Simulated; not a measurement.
Take AlAs in the zinc blende structure (space group F-43m, No. 216; a = 5.675 Å) as the base.

Perturbation: a fraction x = 0.25 of the Al sites is given to Ga, ordered in a cell of 8 atoms (starting symmetry P-43m) and fully relaxed.

The other end (x = 1) is GaAs in the zinc blende structure (space group F-43m, No. 216): 22.65 Å³/atom, gap 0.42 eV.

Levels (PAW): PBEsol (420 eV, scalar-relativistic without spin-orbit coupling); PBEsol+SOC (420 eV, with spin-orbit coupling).

The geometry is relaxed with PBEsol.

| Item | Value |
|---|---|
| PBEsol gap character | indirect, Γ → R |
| PBEsol width of the top valence band | 1.36 eV |
| PBEsol valence-band top at Γ | 0.00, 0.00, 0.00 eV |
| PBEsol band gap | 1.06 eV |

### Question
What does PBEsol+SOC give at this geometry for the gap character, width of the top valence band, valence-band top at Γ and band gap?

### Answer
The gap character (in this cell's own zone, which can be folded) remains indirect, Γ → R; the width of the top valence band goes up by 0.04 eV, from 1.36 eV to 1.40 eV; the valence-band top at Γ (three highest Kramers pairs, from the VBM) becomes 0.00, 0.00, -0.31 eV (PBEsol: 0.00, 0.00, 0.00 eV); the band gap shrinks by 0.10 eV (1.06 eV → 0.96 eV). The threefold valence maximum splits by Δso ≈ 0.31 eV.

Single points use the geometry relaxed with PBEsol. The spin-orbit shifts are approximate. Each cell is one ordered arrangement of few atoms, which overstates ordering effects compared with a random alloy. No phonon test of stability was made. Labels are those of the standard path for the cell's own space group.
